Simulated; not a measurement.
Cell and atoms of amorphous Ga$_{28}$O$_{42}$:

```
CELL_PARAMETERS angstrom
      9.43586    -0.01842    -0.07133
     -0.01842     9.75434     0.33255
     -0.07133     0.33255     9.83639
ATOMIC_POSITIONS crystal
  Ga 0.47292 0.23168 0.96474
  Ga 0.65620 0.05392 0.25963
  Ga 0.85228 0.10364 0.01739
  Ga 0.43633 0.54403 0.84955
  Ga 0.96735 0.68459 0.58668
  Ga 0.52262 0.01437 0.57227
  Ga 0.01859 0.01000 0.31825
  Ga 0.77816 0.75585 0.33653
  Ga 0.06257 0.59485 0.87878
  Ga 0.51585 0.70010 0.15319
  Ga 0.02901 0.91565 0.85519
  Ga 0.59143 0.40382 0.21358
  Ga 0.28292 0.09839 0.74312
  Ga 0.07589 0.27987 0.51705
  Ga 0.05842 0.27681 0.87453
  Ga 0.82796 0.96845 0.58466
  Ga 0.78043 0.27890 0.46564
  Ga 0.41969 0.35504 0.60433
  Ga 0.34541 0.88817 0.33795
  Ga 0.74919 0.44469 0.90926
  Ga 0.31665 0.20508 0.27432
  Ga 0.09761 0.73082 0.17036
  Ga 0.26960 0.44896 0.11038
  Ga 0.26597 0.77619 0.64464
  Ga 0.27933 0.56281 0.40895
  Ga 0.79731 0.74590 0.02489
  Ga 0.60213 0.96059 0.90152
  Ga 0.63989 0.54511 0.58953
  O  0.65419 0.58083 0.23105
  O  0.63234 0.85563 0.25021
  O  0.16140 0.89524 0.24893
  O  0.14542 0.15494 0.36685
  O  0.60297 0.37116 0.02473
  O  0.67360 0.02276 0.45905
  O  0.39018 0.87720 0.52810
  O  0.67751 0.25153 0.30019
  O  0.59770 0.77956 0.98803
  O  0.31204 0.25269 0.08103
  O  0.16346 0.55598 0.23316
  O  0.04577 0.08852 0.94627
  O  0.64708 0.96692 0.71656
  O  0.77814 0.65827 0.50883
  O  0.44459 0.55463 0.54805
  O  0.39833 0.38744 0.27773
  O  0.19432 0.92944 0.73711
  O  0.40493 0.57391 0.03639
  O  0.13061 0.42998 0.96388
  O  0.83534 0.92269 0.93967
  O  0.93105 0.83890 0.69982
  O  0.41520 0.35633 0.80396
  O  0.64080 0.09419 0.03593
  O  0.14114 0.23175 0.71307
  O  0.15631 0.69587 0.50651
  O  0.28251 0.64761 0.78636
  O  0.90091 0.74220 0.19102
  O  0.86671 0.07160 0.20704
  O  0.24447 0.38871 0.50219
  O  0.43715 0.05414 0.28764
  O  0.98585 0.54372 0.71898
  O  0.37831 0.71338 0.28806
  O  0.09046 0.75748 0.97452
  O  0.63395 0.35431 0.56964
  O  0.42151 0.06690 0.88192
  O  0.85961 0.28390 0.90495
  O  0.39868 0.15744 0.59463
  O  0.91632 0.87709 0.43039
  O  0.93398 0.39537 0.44979
  O  0.62921 0.55326 0.78319
  O  0.86411 0.58265 0.96748
  O  0.90724 0.14336 0.55152
```

Methods: PBE, scalar-relativistic without spin-orbit coupling; r2SCAN, scalar-relativistic without spin-orbit coupling; HSE06, scalar-relativistic without spin-orbit coupling. Neutral PBE cell, which sets geometry, pressure and energy: sampling: a 2×2×2 Γ-centred mesh; Fermi-Dirac width 0.02 eV; no spin polarisation. Exact exchange is cut at the faces of this 9 Å cell, which leaves hybrid gaps a finite-size error.

It comes from a melt-quench run on a machine-learned potential (CHGNet), relaxed afterwards by DFT. O atoms were pushed apart during the dynamics, to hinder bonds among them. The hot cell started wider than the set density and was brought back towards it in steps. It is the lowest in DFT energy of 2 quenches. It is a model cell: composition and starting density were chosen by hand, and all elements were melted together. No dispersion term was used. The simulated quench is rapid and tends to freeze in more defects than a deposited or slowly cooled glass has. A cell of this size samples the disorder only roughly. The volume was held where the preparation left it and the shape relaxed.

Task: Give the pressure, the energy against reference phases and the spacing of the highest filled and lowest empty levels.

Result: 
```yaml
Pressure on a 2×2×2 Γ-centred mesh: -2.66 GPa
Largest force and stress component on that mesh (the relaxation ran on the zone centre alone): 0.06 eV/Å and 2.8 GPa
Energy relative to beta Ga2O3 (lowest mix at this level among the phases computed, not always the ambient ones): 0.126 eV/atom
Level gap on a 2×2×2 Γ-centred mesh (PBE): 1.14 eV
Level gap at the zone centre (PBE): 1.15 eV
Level gap at the zone centre (r2SCAN): 1.64 eV
Level gap at the zone centre (HSE06): 2.75 eV
Distance between the nearest levels spread over more than a fifth of the atoms or a third of the atoms of their main element (six at least) (PBE, zone centre): 1.93 eV
```

Task: At PBE and the zone centre, how localised are the states just below and above the Fermi level (participation number: the atoms over which a state spreads)?

Result: The highest filled state is spread over 1.8 atoms' worth, largest on O67, with weights by element (charge in smoothed Voronoi cells) O 0.94, Ga 0.06. The lowest empty state is spread over 66.1 atoms' worth, largest on Ga21, with weights by element (charge in smoothed Voronoi cells) O 0.52, Ga 0.48.

At PBE the levels at the filled edge of the gap are localised (band-tail or defect states), and the nearest spread-out levels lie 1.9 eV apart at the zone centre.

Cut-offs for bonds: Ga-Ga 2.68 Å, Ga-O 2.52 Å, O-O 1.58 Å. Two cations that share two anions don't count as bonded, nor two that share one unless they lie closer than Ga-Ga 2.61 Å.
